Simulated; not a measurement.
CdTe, response to strain

The parent structure is CdTe in the zinc blende structure (space group F-43m, No. 216; a = 6.489 Å). Axes: x, y, z lie along the cube axes.

Strains are applied to the cell and any free atomic positions relax.

The values are results of PBEsol (plane waves to 420 eV, PAW, no spin-orbit coupling), not measurements.

Notes on the quantities. energy relative to the base: free energy F.

| variant | energy relative to the base | largest internal atomic displacement | band gap | shortest interatomic distance |
|---|---|---|---|---|
| base | 0 meV/atom | – | 0.65 eV | 2.810 Å |
| tensor shear ε_xy = +1.43 % | … | … | 0.57 eV | … |
| tensor shear ε_xy = +0.57 % | +0.3 meV/atom | nonzero, below 0.011 Å | 0.62 eV | 2.808 Å |
| tensor shear ε_xy = +1.71 % | +2.5 meV/atom | 0.022 Å | 0.55 eV | 2.804 Å |
| tensor shear ε_xy = +1.14 % | +1.1 meV/atom | 0.015 Å | 0.59 eV | 2.806 Å |
| tensor shear ε_xy = +2.00 % | +3.4 meV/atom | … | 0.54 eV | 2.803 Å |
| tensor shear ε_xy = +0.86 % | +0.6 meV/atom | 0.011 Å | 0.60 eV | 2.807 Å |

**Question.** What belongs in the blanks?

**Answer.** 
- tensor shear ε_xy = +1.43 %, energy relative to the base: +1.7 meV/atom
- tensor shear ε_xy = +1.43 %, largest internal atomic displacement: 0.019 Å
- tensor shear ε_xy = +1.43 %, shortest interatomic distance: 2.805 Å
- tensor shear ε_xy = +2.00 %, largest internal atomic displacement: 0.026 Å

With Te present, leaving out spin-orbit coupling can change the band edges. Stability against distortions was not tested.

The program is a first-principles code.
